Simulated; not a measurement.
**ZnS (P3m1, No. 156, 40 atoms in the cell; start mp-557062; a measured phase of this formula has another space group)**

These are PBEsol (PAW) values and carry that method's errors.

Run with plane-wave cutoff 520 eV, 12×12×1 k mesh (along the axes of the cell as run), Fermi–Dirac smearing 0.01 eV, scalar-relativistic PAW data made under PBE.

Cell (relaxed at this level):

ZnS is modelled in the trigonal space group P3m1 (No. 156), Pearson symbol hP40. Lattice parameters: a = 3.786 Å, b = 3.786 Å, c = 61.909 Å, α = 90.00°, β = 90.00°, γ = 120.00°. Zn1 on 1b is surrounded by 4 S at 2.318 Å (tetrahedral). Zn2 on 1a is surrounded by 4 S at 2.318 Å (tetrahedral). Zn3 on 1c sees 4 S at 2.320–2.324 Å (tetrahedral). Zn4 on 1c is coordinated by 4 S at 2.319 Å (tetrahedral). Zn5 on 1a is surrounded by 4 S at 2.320–2.324 Å (tetrahedral). Zn6 on 1c is surrounded by 4 S at 2.318 Å (tetrahedral). Zn7 on 1c has 4 S at 2.318 Å (tetrahedral). Zn8 on 1c is coordinated by 4 S at 2.320–2.324 Å (tetrahedral). 32 further independent sites are not listed. (Neighbours: up to the widest gap in distance over summed covalent radii, below 1.35, at either atom; cation-cation and far metal-metal contacts left out.)

```
Property                       Result
--------  ---------------------------
band gap  2.11 eV (on the SCF k mesh)
```

Note: the relaxation could not lower the start's symmetry, so the cell can be a saddle point above a distorted one.

A start named mp-… is a Materials Project structure, which need not be a measured phase.

The program is an electronic-structure code.
